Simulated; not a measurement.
A junction of SrTiO3 and KTaO3 (cubic perovskite type) with the (001) plane, the lattice of KTaO3, like interfaces with one more cation plane of SrTiO3 has a valence offset of -0.45 eV and a conduction offset of -0.15 eV (KTaO3 less SrTiO3; cell Sr5O24Ti4Ta4K3). Both interfaces join SrO to TaO2, which leaves the cell one electron more than closed shells need. The junction is thus electron-doped, and its offsets are those of these thin layers, not of a neutral, undoped interface.

Plane-wave PAW runs of the program at 420 eV without spin–orbit coupling: superlattices relaxed at PBE give the line-up of the potential, and HSE06 the edges of the strained bulks, on coarser meshes and at the points of PBE's edges. Conduction edges are the lowest valleys, and lattices are PBE's, which mostly lie over measured ones. Materials are held in the type named, stable or not, and perovskites are cubic and untilted by symmetry.

The pair is picked from cases where an offset moves by 0.05 eV or more; larger jumps than 0.2 eV per 1 % of strain, or 0.6 eV, are left out as doubtful line-ups.

Task: How do they change on going to the lattice of SrTiO3, all else kept?

Result: The valence offset stays within 0.05 eV, at -0.46 eV, and the conduction offset moves by -0.06 eV to -0.21 eV.
